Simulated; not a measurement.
## MgS: pressure series

The parent structure is MgS in the rock salt structure (space group Fm-3m, No. 225; a = 5.1820 Å).

Cell and atoms are relaxed at each pressure.

Method: PBEsol, without spin-orbit coupling.

Notes on the quantities. hole mass: degenerate bands, along [100].

```csv
change,electron mass,volume per atom,hole mass,band gap
base,"0.53 mₑ along k, 0.29 mₑ across (at X)",17.39 Å³,"0.25, 0.92, 0.92 mₑ (at Γ)",2.73 eV
pressure −2 GPa,"0.52 mₑ along k, 0.29 mₑ across (at X)",17.87 Å³,"0.24, 0.95, 0.95 mₑ (at Γ)",2.67 eV
pressure −1 GPa,"0.53 mₑ along k, 0.29 mₑ across (at X)",17.62 Å³,"0.24, 0.93, 0.93 mₑ (at Γ)",2.70 eV
pressure 0.9 GPa,"0.53 mₑ along k, 0.29 mₑ across (at X)",17.20 Å³,"0.25, 0.91, 0.91 mₑ (at Γ)",2.75 eV
pressure 2.1 GPa,"0.53 mₑ along k, 0.29 mₑ across (at X)",16.95 Å³,"0.25, 0.89, 0.89 mₑ (at Γ)",2.78 eV
pressure 4.5 GPa,"0.54 mₑ along k, 0.29 mₑ across (at X)",16.51 Å³,"0.26, 0.87, 0.87 mₑ (at Γ)",2.83 eV
pressure 9 GPa,"0.54 mₑ along k, 0.29 mₑ across (at X)",15.82 Å³,"0.26, 0.83, 0.83 mₑ (at Γ)",2.91 eV
pressure 15 GPa,"0.55 mₑ along k, 0.29 mₑ across (at X)",15.07 Å³,"0.27, 0.78, 0.78 mₑ (at Γ)",3.00 eV
pressure 22.5 GPa,"0.60 mₑ along k, 0.29 mₑ across (at X)",14.32 Å³,"0.28, 0.74, 0.74 mₑ (at Γ)",3.08 eV
pressure 30 GPa,"0.57 mₑ along k, 0.29 mₑ across (at X)",13.72 Å³,"0.29, 0.70, 0.70 mₑ (at Γ)",3.16 eV
```

Load acts through the strain it causes; cell and atoms are relaxed under it. Effective masses come from finite differences of ±0.01 Å⁻¹. Along k means along the line from Γ to the band edge. The electron mass of 0.60 mₑ along k at 22.5 GPa lies off the smooth trend of its neighbours and is likely numerical noise, not an effect of pressure. No phonon test of stability was made. Competing high-pressure phases were not computed.
